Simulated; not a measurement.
## ScCuO2: response to strain

The parent structure is ScCuO2 (space group P6_3/mmc, No. 194; a = 3.2029 Å, c = 11.2843 Å).

Strains are applied to the cell and any free atomic positions relax.

Level of theory: PBEsol (PAW; 420 eV plane waves; no SOC).

Notes on the quantities. energy relative to the base: free energy F.

```csv
isotropic strain (%),energy relative to the base (meV/atom)
0,0.0
0.75,3.0
1.5,?
2.25,25.9
3,44.9
```

**Question.** Fit ΔE = Aε² + Bε³ (ε in %) to the rows shown and predict the withheld row.

**Answer.** Least squares on the printed values gives A = 5.49 and B = -0.17 meV/atom (largest residual 0.0 meV/atom); this predicts 11.8 meV/atom, and the run gives 11.8 meV/atom, in agreement.

Whether these cells are dynamically stable was not tested. No Hubbard U is applied. All final runs are without spin polarisation.
